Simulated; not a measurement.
Starting structure for the (221) surface of rock-salt ZrC in its 1x1 cell (cut with top plane C + Zr, bottom plane C + Zr), outermost plane spacing 0.78 Å in the ideal cut.

```yaml
crystal:
  lattice:
    - [3.32970, 0.00000, 0.00000]
    - [0.00000, 9.98909, 0.00000]
    - [0.00000, 0.00000, 26.50000]
  atoms:
    - { symbol: C, position: [0.00000, 0.22222, 0.30750] }
    - { symbol: Zr, position: [0.50000, 0.72222, 0.30750] }
    - { symbol: C, position: [0.50000, 0.94444, 0.33711] }
    - { symbol: Zr, position: [0.00000, 0.44444, 0.33711] }
    - { symbol: C, position: [0.00000, 0.66667, 0.36673] }
    - { symbol: Zr, position: [0.50000, 0.16667, 0.36673] }
    - { symbol: C, position: [0.50000, 0.38889, 0.39634] }
    - { symbol: Zr, position: [0.00000, 0.88889, 0.39634] }
    - { symbol: C, position: [0.00000, 0.11111, 0.42596] }
    - { symbol: Zr, position: [0.50000, 0.61111, 0.42596] }
    - { symbol: C, position: [0.50000, 0.83333, 0.45558] }
    - { symbol: Zr, position: [0.00000, 0.33333, 0.45558] }
    - { symbol: C, position: [0.00000, 0.55556, 0.48519] }
    - { symbol: Zr, position: [0.50000, 0.05556, 0.48519] }
    - { symbol: C, position: [0.50000, 0.27778, 0.51481] }
    - { symbol: Zr, position: [0.00000, 0.77778, 0.51481] }
    - { symbol: C, position: [0.00000, 0.00000, 0.54442] }
    - { symbol: Zr, position: [0.50000, 0.50000, 0.54442] }
    - { symbol: C, position: [0.50000, 0.72222, 0.57404] }
    - { symbol: Zr, position: [0.00000, 0.22222, 0.57404] }
    - { symbol: C, position: [0.00000, 0.44444, 0.60366] }
    - { symbol: Zr, position: [0.50000, 0.94444, 0.60366] }
    - { symbol: C, position: [0.50000, 0.16667, 0.63327] }
    - { symbol: Zr, position: [0.00000, 0.66667, 0.63327] }
    - { symbol: C, position: [0.00000, 0.88889, 0.66289] }
    - { symbol: Zr, position: [0.50000, 0.38889, 0.66289] }
    - { symbol: C, position: [0.50000, 0.61111, 0.69250] }
    - { symbol: Zr, position: [0.00000, 0.11111, 0.69250] }
```

Level of theory: PBE (plane waves to 420 eV, PAW).

Set-up: 28 atoms, C14Zr14, 10.2 Å thick at the start (thin: gaps and levels are the slab's own); mesh 11x4x1; 0.1 eV smearing; dipole correction on; all atoms relaxed; held to the start's symmetry, so lower structures may exist; no spin, no spin-orbit, no U.

Problem. Which atoms move most when this structure relaxes, how far, and what energy is gained?

Solution. the energy falls by 3.17 eV. Moves over a fifth of the largest (Å, atoms counted from 1):

```json
[
 {"atom": "C1", "Δx": "0.00", "Δy": "0.20", "Δz": "0.20"},
 {"atom": "C27", "Δx": "0.00", "Δy": "-0.20", "Δz": "-0.20"},
 {"atom": "Zr2", "Δx": "0.00", "Δy": "0.21", "Δz": "0.16"},
 {"atom": "Zr28", "Δx": "0.00", "Δy": "-0.21", "Δz": "-0.16"},
 {"atom": "C3", "Δx": "0.00", "Δy": "-0.14", "Δz": "0.14"},
 {"atom": "C25", "Δx": "0.00", "Δy": "0.14", "Δz": "-0.14"},
 {"atom": "C5", "Δx": "0.00", "Δy": "0.04", "Δz": "-0.16"},
 {"atom": "Zr6", "Δx": "0.00", "Δy": "-0.05", "Δz": "-0.16"},
 {"atom": "C23", "Δx": "0.00", "Δy": "-0.04", "Δz": "0.16"},
 {"atom": "Zr24", "Δx": "0.00", "Δy": "0.05", "Δz": "0.16"},
 {"atom": "Zr4", "Δx": "0.00", "Δy": "-0.07", "Δz": "0.15"},
 {"atom": "Zr26", "Δx": "0.00", "Δy": "0.07", "Δz": "-0.15"},
 {"atom": "Zr8", "Δx": "0.00", "Δy": "0.05", "Δz": "0.05"},
 {"atom": "Zr22", "Δx": "0.00", "Δy": "-0.05", "Δz": "-0.05"}
]
```

Path of the relaxation:

```json
[
 {"step": "1", "E − E_final (eV)": "3.173", "largest force component (eV/Å)": "2.348"},
 {"step": "2", "E − E_final (eV)": "0.642", "largest force component (eV/Å)": "1.130"},
 {"step": "3", "E − E_final (eV)": "0.347", "largest force component (eV/Å)": "1.604"},
 {"step": "4", "E − E_final (eV)": "0.038", "largest force component (eV/Å)": "0.389"},
 {"step": "5", "E − E_final (eV)": "0.006", "largest force component (eV/Å)": "0.140"},
 {"step": "6", "E − E_final (eV)": "0.002", "largest force component (eV/Å)": "0.088"},
 {"step": "7", "E − E_final (eV)": "0.000", "largest force component (eV/Å)": "0.007"},
 {"step": "8", "E − E_final (eV)": "0.000", "largest force component (eV/Å)": "0.008"}
]
```
